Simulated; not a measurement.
Start of a relaxation of (Al,In)As alloy cell Al5In3As8 (zinc blende start), prepared with a machine-learned potential:

```xyz
32
Lattice="-5.9040 5.9040 5.9040 5.9040 -5.9040 5.9040 5.9040 5.9040 -5.9040" Properties=species:S:1:pos:R:3 pbc="T T T"
Al     5.9040     2.9520    -2.9576
Al     5.8517    -0.0523    -0.0523
In     5.9040    -2.9520     2.8687
In     3.0353     5.9040    -2.9520
Al     0.0523    -0.0523     0.0523
In     2.9520     2.8687     0.0000
Al     2.9464     0.0000     2.9520
In     5.9040     2.9520     3.0353
In     2.9520    -2.8687     5.9040
Al    -0.0523     5.9563     0.0523
Al     0.0000     2.9520     2.9576
In     2.8687     5.9040     2.9520
Al     0.0523     0.0523     5.8517
Al     2.9520     2.9464     5.9040
Al    -2.9464     5.9040     2.9520
Al    -2.9520     2.9576     5.9040
As     1.3867    -1.4009     4.3139
As     7.2867     1.3827     1.3827
As     1.3827     4.5213    -1.3827
As    -1.4009     1.5902     4.5173
As     1.3867     1.4009     1.5902
As     4.5213     4.5213     1.3827
As     4.3139     1.3867     4.5031
As    -4.3139     4.5173     4.5031
As    -1.3867     4.5031     1.5902
As     1.4009     7.4942     1.3867
As     1.4009     4.3139     4.5173
As     4.5213    -4.5213     4.5213
As     1.5902     1.3867     7.3049
As     4.5031     4.3139    -4.5173
As     4.5173     1.4009    -1.5902
As     4.3139    -1.3867     1.4009
```

Method: PBE (plane waves to 420 eV, PAW). Spin–orbit coupling is left out. Its k-point mesh 3×3×3, Fermi–Dirac width 0.01 eV.

Held fixed: nothing of the cell; free forces relaxed under 0.03 eV/Å.

**Question.** What does it relax into, and how much energy is released?

**Answer.** The energy falls by 0.073 eV, and the end has space group I2_13, which the start had and the run cannot lower.

```xyz
32
Lattice="-5.8899 5.8899 5.8899 5.8899 -5.8899 5.8899 5.8899 5.8899 -5.8899" Properties=species:S:1:pos:R:3 pbc="T T T"
Al     5.8899     2.9450    -3.0004
Al     5.8394    -0.0505    -0.0505
In     5.8899    -2.9450     2.8966
In     2.9933     5.8899    -2.9450
Al     0.0505    -0.0505     0.0505
In     2.9450     2.8966     0.0000
Al     2.8895     0.0000     2.9450
In     5.8899     2.9450     2.9933
In     2.9450    -2.8966     5.8899
Al    -0.0505     5.9405     0.0505
Al     0.0000     2.9450     3.0004
In     2.8966     5.8899     2.9450
Al     0.0505     0.0505     5.8394
Al     2.9450     2.8895     5.8899
Al    -2.8895     5.8899     2.9450
Al    -2.9450     3.0004     5.8899
As     1.3805    -1.4179     4.3121
As     7.2702     1.3803     1.3803
As     1.3803     4.5096    -1.3803
As    -1.4179     1.5778     4.5094
As     1.3805     1.4179     1.5778
As     4.5096     4.5096     1.3803
As     4.3121     1.3805     4.4720
As    -4.3121     4.5094     4.4720
As    -1.3805     4.4720     1.5778
As     1.4179     7.4677     1.3805
As     1.4179     4.3121     4.5094
As     4.5096    -4.5096     4.5096
As     1.5778     1.3805     7.3078
As     4.4720     4.3121    -4.5094
As     4.5094     1.4179    -1.5778
As     4.3121    -1.3805     1.4179
```
